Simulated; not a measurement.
Y2C (R-3m, No. 166): properties by level of theory

```csv
level (code),equilibrium lattice constant a (Å),c axis length (Å)
LDA,…,18.112
PBE,3.608,…
PBEsol,…,…
PBE-D4,3.581,18.206
r²SCAN-D4,3.610,18.318
r²SCAN+rVV10,3.609,18.304
```

Q: Some entries are withheld; supply them.

A: 
- LDA, equilibrium lattice constant a (Å): 3.525
- PBE, c axis length (Å): 18.413
- PBEsol, equilibrium lattice constant a (Å): 3.563
- PBEsol, c axis length (Å): 18.262

The program's density-functional and Hartree–Fock values are scalar-relativistic unless marked +SOC, with PAW data made under PBE.

Static lattice: no zero-point or thermal effects.
